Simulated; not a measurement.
fcc Fe (high-temperature phase) was calculated with PBE (plane waves, PAW).

Run with plane-wave cutoff 520 eV, 26×26×26 k mesh, Fermi–Dirac smearing 0.05 eV, spin-polarised start, scalar-relativistic PAW data made under PBE.

Cell (relaxed at this level):

```cif
data_Fe4
_chemical_formula_sum 'Fe4'
_space_group_name_H-M_alt 'Fm-3m'
_space_group_IT_number 225
_space_group_name_Hall '-F 4 2 3'
_cell_length_a 3.63499
_cell_length_b 3.63499
_cell_length_c 3.63499
_cell_angle_alpha 90.000
_cell_angle_beta 90.000
_cell_angle_gamma 90.000
loop_
_atom_site_label
_atom_site_type_symbol
_atom_site_symmetry_multiplicity
_atom_site_Wyckoff_symbol
_atom_site_fract_x
_atom_site_fract_y
_atom_site_fract_z
_atom_site_occupancy
Fe1 Fe 4 a 0.00000 0.00000 0.00000 1
```
(The calculation used a cell of 1 atom; values per cell refer to that cell.)

Problem. Give the computed bulk modulus.

Solution. 
* **bulk modulus**: 173 GPa

Note: the magnetic order was assumed, not searched for or taken from measurement; the bulk modulus is −V dP/dV from two relaxed cells at ±2 % in volume.

Computing time: around 2.1 core-minutes (rough).
